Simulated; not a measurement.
**ZnSe, response to strain**

Base system: ZnSe in the zinc blende structure (space group F-43m, No. 216; a = 5.733 Å). Axes: x, y, z lie along the cube axes.

Strains are applied to the cell and any free atomic positions relax; under biaxial strain the out-of-plane vector relaxes too.

Calculations: plane-wave PAW DFT at the PBE level (unnamed code 420 eV), scalar-relativistic without spin-orbit coupling, earlier PAW set.

Notes on the quantities. pressure: mean of the normal stresses, compression positive; energy relative to the base: free energy F.

| variant | band gap | pressure | electron mass | energy relative to the base |
|---|---|---|---|---|
| base | 1.15 eV | 0.00 GPa | 0.089 mₑ (at Γ) | 0 meV/atom |
| biaxial strain −4.63 %, plane normal [001], relaxed out of plane | 1.14 eV | 2.63 GPa | 0.10 mₑ out of plane, 0.091 mₑ in plane (at Γ) | +26 meV/atom |
| biaxial strain −1.58 %, plane normal [001], relaxed out of plane | 1.16 eV | 0.82 GPa | 0.092 mₑ (at Γ) | +2.8 meV/atom |
| biaxial strain +0.85 %, plane normal [110], relaxed out of plane | 1.06 eV | -0.62 GPa | 0.087 mₑ (at Γ) | +1.2 meV/atom |
| isotropic strain −1.54 % | 1.33 eV | 2.93 GPa | 0.098 mₑ (at Γ) | +9.4 meV/atom |
| isotropic strain −0.49 % | 1.21 eV | 0.86 GPa | 0.092 mₑ (at Γ) | +0.9 meV/atom |
| isotropic strain +0.87 % | 1.05 eV | -1.39 GPa | 0.084 mₑ (at Γ) | +2.8 meV/atom |
| isotropic strain +3.34 % | 0.78 eV | -4.47 GPa | 0.069 mₑ (at Γ) | +37 meV/atom |
| uniaxial strain ε_yy = −1.76 % | 1.18 eV | 1.04 GPa | 0.093 mₑ (at Γ) | +1.8 meV/atom |
| uniaxial strain ε_zz = −4.05 % | 1.21 eV | 2.53 GPa | 0.097 mₑ (at Γ) | +9.9 meV/atom |

A biaxial case was relaxed in a doubled cell and then solved in the primitive one. Masses are band curvatures over ±0.01 Å⁻¹ around the edge. Stability against distortions was not tested.
